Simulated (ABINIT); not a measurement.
# Worked example: self-consistent single point of CaGaN (P4/nmm, 6 atoms in the cell) in ABINIT

Method: PBEsol, norm-conserving pseudopotentials (PseudoDojo nc-sr-04 PBEsol standard) (plane waves; ABINIT).

Input as run:

```
# CaGaN, PseudoDojo nc-sr-04 PBEsol standard
pp_dirpath "./"
pseudos "Ga.upf, Ca.upf, N.upf"
acell 3*1.0
rprim
         6.6363572120    0.0000000000    0.0000000000
         0.0000000000    6.6363572120    0.0000000000
         0.0000000000    0.0000000000   14.0497452400
natom 6
ntypat 3
znucl 31 20 7
typat 1 1 2 2 3 3
xcart
         0.0000000000    3.3181786060    1.1787736256
         3.3181786060    0.0000000000   12.8709716144
         0.0000000000    3.3181786060    9.1365493296
         3.3181786060    0.0000000000    4.9131959104
         0.0000000000    3.3181786060    4.6364159292
         3.3181786060    0.0000000000    9.4133293108
ecut 1143 eV
occopt 6
tsmear 0.272 eV
nband 36
kptopt 1
ngkpt 6 6 3
nshiftk 1
shiftk 0 0 0
nstep 60
tolvrs 1.0e-10
prtwf 0
prtden 0
prtvol 1
```

Output, abridged:

```
 Symmetries : space group P4/n m m (#129); Bravais tP (primitive tetrag.)

 -outvars: echo values of preprocessed input variables --------
            acell      1.0000000000E+00  1.0000000000E+00  1.0000000000E+00 Bohr
             ecut      4.20044789E+01 Hartree
              ixc     -116133
         kptrlatt        6    0    0      0    6    0      0    0    3
          kptrlen      3.98181433E+01
            natom           6
            nband          36
            ngfft          40      40      90
             nkpt          20
            nstep          60
             nsym          16
           ntypat           3
           occopt           6
            rprim      6.6363572120E+00  0.0000000000E+00  0.0000000000E+00
                       0.0000000000E+00  6.6363572120E+00  0.0000000000E+00
                       0.0000000000E+00  0.0000000000E+00  1.4049745240E+01
          spgroup         129
           tolvrs      1.00000000E-10
           tsmear      9.99581651E-03 Hartree
            typat      1  1  2  2  3  3
             xred      0.0000000000E+00  5.0000000000E-01  8.3899999997E-02
                       5.0000000000E-01  0.0000000000E+00  9.1610000000E-01
                       0.0000000000E+00  5.0000000000E-01  6.5030000000E-01
                       5.0000000000E-01  0.0000000000E+00  3.4970000000E-01
                       0.0000000000E+00  5.0000000000E-01  3.3000000000E-01
                       5.0000000000E-01  0.0000000000E+00  6.7000000000E-01
            znucl       31.00000   20.00000    7.00000

== DATASET  1 ==================================================================

 Real(R)+Recip(G) space primitive vectors, cartesian coordinates (Bohr,Bohr^-1):
 R(1)=  6.6363572  0.0000000  0.0000000  G(1)=  0.1506851  0.0000000  0.0000000
 R(2)=  0.0000000  6.6363572  0.0000000  G(2)=  0.0000000  0.1506851  0.0000000
 R(3)=  0.0000000  0.0000000 14.0497452  G(3)=  0.0000000  0.0000000  0.0711757
 Unit cell volume ucvol=  6.1876816E+02 bohr^3
 Angles (23,13,12)=  9.00000000E+01  9.00000000E+01  9.00000000E+01 degrees

 getcut: wavevector=  0.0000  0.0000  0.0000  ngfft=  40  40  90
         ecut(hartree)=     42.004   => boxcut(ratio)=   2.06594

12 -116133 2 -1 1902                          pspcod,pspxc,lmax,lloc,mmax
     nproj     2     2     2

12 -116133 2 -1 1746                          pspcod,pspxc,lmax,lloc,mmax
     nproj     2     2     2

12 -116133 1 -1 1058                          pspcod,pspxc,lmax,lloc,mmax
     nproj     2     2     0

   4.73034561E+03                                ecore*ucvol(ha*bohr**3)

_setup2: Arith. and geom. avg. npw (full set) are    8047.102    8047.092

--- !BeginCycle
solver: {iscf: 7, nstep: 60, nline: 4, wfoptalg: 0, }
tolerances: {tolvrs: 1.00E-10, }
...

     iter   Etot(hartree)      deltaE(h)  residm     vres2
 ETOT  1  -244.11976341323    -2.441E+02 3.777E-01 6.111E+04
 ETOT  2  -245.39521347154    -1.275E+00 9.701E-02 1.037E+05
 ETOT  3  -250.59454289604    -5.199E+00 2.527E-02 1.313E+03
 ETOT  4  -250.73793211822    -1.434E-01 1.958E-02 7.010E+02
 ETOT  5  -250.75022999806    -1.230E-02 4.771E-03 6.008E+02
 ETOT  6  -250.82685613629    -7.663E-02 1.397E-02 9.108E+01
   [... 7 lines left out ...]
 ETOT 14  -250.83666927160    -5.748E-10 5.006E-04 7.254E-08
 ETOT 15  -250.83666927159     8.015E-12 8.078E-04 2.811E-08
 ETOT 16  -250.83666927158     6.196E-12 4.291E-04 3.959E-10
 ETOT 17  -250.83666927159    -5.116E-12 4.987E-04 1.121E-10
 ETOT 18  -250.83666927159    -5.770E-12 3.479E-04 2.461E-12

 At SCF step   18       vres2   =  2.46E-12 < tolvrs=  1.00E-10 =>converged.

 Cartesian components of stress tensor (hartree/bohr^3)
  sigma(1 1)= -4.10560441E-05  sigma(3 2)=  0.00000000E+00
  sigma(2 2)= -4.10560441E-05  sigma(3 1)=  0.00000000E+00
  sigma(3 3)= -9.03445427E-05  sigma(2 1)=  0.00000000E+00

 ----iterations are completed or convergence reached----

 reduced coordinates (array xred) for    6 atoms
       0.000000000000      0.500000000000      0.083899999997
       0.500000000000      0.000000000000      0.916100000003
       0.000000000000      0.500000000000      0.650300000002
       0.500000000000      0.000000000000      0.349699999998
       0.000000000000      0.500000000000      0.330000000000
       0.500000000000      0.000000000000      0.670000000000
 cartesian forces (eV/Angstrom) at end:
    1      0.00000000000000    -0.00000000000000    -0.31029559018912
    2      0.00000000000000     0.00000000000000     0.31029559018912
    3     -0.00000000000000     0.00000000000000    -0.09983485080980
    4     -0.00000000000000     0.00000000000000     0.09983485080980
    5     -0.00000000000000     0.00000000000000     0.17916729847601
    6     -0.00000000000000     0.00000000000000    -0.17916729847601
 frms,max,avg= 1.2398534E-01 3.1029559E-01   0.000E+00  0.000E+00  0.000E+00 e/A
 length scales=  1.000000000000  1.000000000000  1.000000000000 bohr
              =  0.529177208590  0.529177208590  0.529177208590 angstroms
 Fermi (or HOMO) energy (hartree) =   0.24160   Average Vxc (hartree)=  -0.40764
 Eigenvalues (hartree) for nkpt=  20  k points:
 kpt#   1, nband= 36, wtk=  0.00926, kpt=  0.0000  0.0000  0.0000 (reduced coord)
  -1.19826   -1.19535   -0.51607   -0.50590   -0.50249   -0.50249   -0.49689   -0.49689
  -0.32396   -0.32363   -0.30645   -0.30548   -0.30067   -0.30067   -0.29713   -0.29682
  -0.29682   -0.29405   -0.24561   -0.23040   -0.07596    0.07701    0.13655    0.19665
   0.19665    0.20844    0.20844    0.31145    0.31795    0.31795    0.33760    0.36972
   0.37535    0.41527    0.45364    0.45425
      occupation numbers for kpt#   1
   2.00000    2.00000    2.00000    2.00000    2.00000    2.00000    2.00000    2.00000
   2.00000    2.00000    2.00000    2.00000    2.00000    2.00000    2.00000    2.00000
   2.00000    2.00000    2.00000    2.00000    2.00000    2.00000    2.00000    2.00000
   2.00000    2.00003    2.00003    0.00000    0.00000    0.00000    0.00000    0.00000
   0.00000    0.00000    0.00000    0.00000
 prteigrs : prtvol=0 or 1, do not print more k-points.

--- !EnergyTerms
comment             : Components of total free energy in Hartree
kinetic             :  1.65949396750445E+02
hartree             :  6.12632101559398E+01
xc                  : -6.21364029711333E+01
Ewald energy        : -1.66903935088392E+02
psp_core            :  7.64477863162562E+00
local_psp           : -1.85079855238541E+02
non_local_psp       : -7.15737468860081E+01
internal            : -2.50836554646064E+02
'-kT*entropy'       : -1.14625527690422E-04
total_energy        : -2.50836669271592E+02
total_energy_eV     : -6.82561289371316E+03
band_energy         : -1.58093189667904E+01
...

-Cartesian components of stress tensor (GPa)         [Pressure=  1.6913E+00 GPa]
- sigma(1 1)= -1.20791032E+00  sigma(3 2)=  0.00000000E+00
- sigma(2 2)= -1.20791032E+00  sigma(3 1)=  0.00000000E+00
- sigma(3 3)= -2.65802777E+00  sigma(2 1)=  0.00000000E+00

 Calculation completed.
```

The run converged in 18 iterations.

The starting cell comes from a database of published, mostly measured structures (it also holds non-ambient and calculated ones), without a prior relaxation at this level. Its lattice was rescaled by a random factor within 2.5 % of one. The run gives no clean gap (levels at the Fermi energy touch, overlap or are partly filled at this smearing), which alone does not show that the compound is a metal.

Cost on one core of a shared machine: roughly 10 min.
